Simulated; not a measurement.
hcp Os: the defect V_Os

Method: PBE, PAW (plane waves to 420 eV). Set-up: 48-site cell; 4×4×4 shifted k-points; start: the Os site; finite-size errors of tenths of an eV; the relaxation kept the symmetry of the starting site; flagged in the runs: a host that isn't quite at rest in this cell.

Neighbours after relaxation, in Å: of the emptied site: Os 2.67, Os 2.67, Os 2.68, Os 2.68, Os 2.68, Os 2.68, Os 2.74, Os 2.74 (the shell may go on).

Formation energies E_f are those of the neutral cell. Chemical conditions: host crystal and elements as references (Δμ(Os) = 0.00 eV; only phases computed here count, gases as isolated molecules at 0 K). Reference phases: Os: hcp Os.

| charge | moment (μB) | largest move off a lattice site (Å) | E_f, host crystal and elements as references (eV) |
|---|---|---|---|
| 0 | not spin-polarised | 0.04 | 3.06 |

Flagged in the runs: a host that isn't quite at rest in this cell.

All states together cost roughly 15 core-minutes.
